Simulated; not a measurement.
CeO2(111)-slab (9 atoms), on its own PBE lattice.

```xyz
9
Lattice="3.7439 0.0000 0.0000 -1.8720 3.2423 0.0000 0.0000 0.0000 25.8660" Properties=species:S:1:pos:R:3 pbc="T T T"
O      0.0000     0.0000     8.8794
Ce     0.0000     2.1615     9.7068
O      1.8720     1.0808    10.5317
O      0.0000     2.1615    12.1050
Ce     1.8720     1.0808    12.9330
O      0.0000     0.0000    13.7610
O      1.8720     1.0808    15.3343
Ce     0.0000     0.0000    16.1592
O      0.0000     2.1615    16.9866
```

Values marked by level come from PBE+D3(BJ) (plane waves to 420 eV, PAW); r2SCAN (plane waves to 500 eV, PAW); HSE06 (plane waves to 420 eV, PAW). Geometries and values that name no level are of the first. Spin–orbit coupling is left out; the runs are not spin-polarised; PBE gaps are too small against experiment; cerium has no Hubbard term. Its k-point mesh 9×9×1, Fermi–Dirac width 0.01 eV. HSE06 ran on meshes of its own (9×9×1); its edges and gaps are taken over the mesh and over extra points off it, mostly where PBE has its edges.

All levels ran on one geometry.

| level | mesh | gap (eV) |
|---|---|---|
| PBE | 9×9×1 | 2.02 |
| r2SCAN | 9×9×1 | 2.29 |
| HSE06 | 9×9×1 | 3.68 |
